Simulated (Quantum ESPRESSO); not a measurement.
**Variants of one calculation on YZrF7 (P2_1, 18 atoms in the cell)**

```
CELL_PARAMETERS angstrom
      5.95210     0.00000     0.00000
      0.00000     5.62691     0.00000
     -1.76599     0.00000     7.89768
ATOMIC_POSITIONS crystal
  Y  0.34518 0.80172 0.31384
  Y  0.65482 0.30172 0.68616
  Zr 0.18785 0.79224 0.77456
  Zr 0.81215 0.29224 0.22544
  F  0.54198 0.60672 0.52314
  F  0.45802 0.10672 0.47686
  F  0.07271 0.06911 0.23023
  F  0.92729 0.56911 0.76977
  F  0.04881 0.54833 0.24089
  F  0.95119 0.04833 0.75911
  F  0.54406 0.50819 0.21127
  F  0.45594 0.00819 0.78873
  F  0.24385 0.80203 0.02468
  F  0.75615 0.30203 0.97532
  F  0.13412 0.79645 0.52327
  F  0.86588 0.29645 0.47673
  F  0.62015 0.99885 0.21663
  F  0.37985 0.49885 0.78337
```

Base run A: PBEsol, SSSP 1.1.2 efficiency (PBE) pseudopotentials (Quantum ESPRESSO), self-consistent single point.

Its settings: ecutwfc = 40 Ry; ecutrho = 320 Ry; occupations = smearing; smearing = fd; degauss = 0.000734986 Ry; input_dft = pbesol; potentials = {Y: Y_pbe_v1.uspp.F.UPF, Zr: Zr_pbe_v1.uspp.F.UPF, F: f_pbe_v1.4.uspp.F.UPF}; K_POINTS = automatic 3 3 2 0 0 0; conv_thr = 1e-11 Ry; mixing_beta = 0.3.

The starting cell comes from a database of computed structures (which also holds hypothetical and non-ambient phases and stackings), without a prior relaxation at this level. Its lattice was rescaled by a random factor within 2.5 % of one. In the base run, with a pressure of about 4 GPa the cell is away from its equilibrium volume at this level.

ΔF is the free energy per atom less that of run A. A dash stands where there is no value to compare (another energy zero or no entropy term, no result, no spin, no clean gap, or a mesh too coarse for one). Total energies depend on the potentials, the functional and any Hubbard or dispersion term, so they are compared only between runs that share all of them.

Run A gave: pressure (GPa) 3.58; largest force (eV/Å) 0.290; gap on the mesh (eV) 6.443.

Runs:
- B: ecutwfc: 40 Ry → 80 Ry; ecutrho: 320 Ry → 640 Ry
- C: degauss: 0.000734986 Ry → 0.058799 Ry
- D: ecutwfc: 40 Ry → 85 Ry; ecutrho: 320 Ry → default; input_dft: pbesol → default; pseudopotentials: {Y: Y_pbe_v1.uspp.F.UPF, Zr: Zr_pbe_v1.uspp.F.UPF, F: f_pbe_v1.4.uspp.F.UPF} → {Y: Y.upf, Zr: Zr.upf, F: F.upf} [PseudoDojo fully relativistic norm-conserving potentials made for PBEsol, so the functional stays PBEsol]
- E: ecutrho: 320 Ry → 200 Ry
- F: input_dft: pbesol → blyp [BLYP]
- G: conv_thr: 1e-11 Ry → default

Question: What does run B change against A?

Answer: The free energy falls by 4.0 meV/atom, the pressure goes from 3.58 to 3.98 GPa, the largest force moves little (0.290 to 0.291 eV/Å) and the gap on the mesh stays at 6.443 eV.

Question: What does run D change against A?

Answer: The pressure moves little (3.58 to 3.66 GPa), the largest force goes from 0.290 to 0.255 eV/Å and the gap on the mesh goes from 6.443 to 6.461 eV.

Question: What does run C change against A?

Answer: The free energy drops by 18.7 meV/atom, the pressure goes from 3.58 to 4.50 GPa, the largest force goes from 0.290 to 0.491 eV/Å and the gap on the mesh goes from 6.443 to 6.704 eV.

| run | ΔF (meV/atom) | pressure (GPa) | largest force (eV/Å) | gap on the mesh (eV) |
|---|---|---|---|---|
| A | 0.00 | 3.58 | 0.290 | 6.443 |
| B | -4.0 | 3.98 | 0.291 | 6.443 |
| C | -18.7 | 4.50 | 0.491 | 6.704 |
| D | – | 3.66 | 0.255 | 6.461 |
| E | -0.11 | 3.58 | 0.291 | 6.443 |
| F | – | 10.15 | 0.657 | 6.548 |
| G | 0.00 | 3.55 | 0.293 | 6.443 |
